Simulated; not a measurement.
The parent structure is MoP (space group P-6m2, No. 187; a = 3.206 Å, c = 3.174 Å).

Structures relaxed with PBEsol (plane waves to 420 eV, PAW, spin-orbit coupling left out).

Base:

Simulated powder pattern, Cu Kα1, λ = 1.54056 Å (kinematic, ideal powder, no thermal factors, no anomalous dispersion; the 10 strongest lines at most, above 2 %, up to 2θ = 90°):

```json
[
 {"2θ (°)": "28.09", "I/Imax (%)": "18", "hkl": "(001)"},
 {"2θ (°)": "32.21", "I/Imax (%)": "65", "hkl": "(100)"},
 {"2θ (°)": "43.26", "I/Imax (%)": "100", "hkl": "(101)"},
 {"2θ (°)": "57.43", "I/Imax (%)": "26", "hkl": "(110)"},
 {"2θ (°)": "58.08", "I/Imax (%)": "8.2", "hkl": "(002)"},
 {"2θ (°)": "65.14", "I/Imax (%)": "9.9", "hkl": "(111)"},
 {"2θ (°)": "67.40", "I/Imax (%)": "7.2", "hkl": "(200)"},
 {"2θ (°)": "67.98", "I/Imax (%)": "14", "hkl": "(102)"},
 {"2θ (°)": "74.54", "I/Imax (%)": "19", "hkl": "(201)"},
 {"2θ (°)": "86.16", "I/Imax (%)": "17", "hkl": "(112)"}
]
```

Now apply this change: full substitution Mo → Pb; the structure is relaxed again.

Problem. Where do the lines fall after the change?

Solution. 
Simulated powder pattern, Cu Kα1, λ = 1.54056 Å (kinematic, ideal powder, no thermal factors, no anomalous dispersion; the 10 strongest lines at most, above 2 %, up to 2θ = 90°):

| 2θ (°) | d (Å) | I/Imax (%) | hkl |
|---|---|---|---|
| 24.56 | 3.622 | 27 | (001) |
| 26.29 | 3.387 | 84 | (100) |
| 36.28 | 2.474 | 100 | (101) |
| 46.39 | 1.956 | 28 | (110) |
| 53.18 | 1.721 | 22 | (111) |
| 54.10 | 1.694 | 12 | (200) |
| 57.67 | 1.597 | 20 | (102) |
| 60.27 | 1.534 | 24 | (201) |
| 70.85 | 1.329 | 17 | (112) |
| 79.30 | 1.207 | 22 | (211) |

The indices refer to each structure's own conventional cell; one index is shown for lines that coincide.

Stability against distortions was not tested. As relaxed here, PbP is a hypothetical phase, not in the database extracts checked. All final runs are without spin polarisation. An odd electron count without spin: PbP and MoP.

The program is an electronic-structure code.
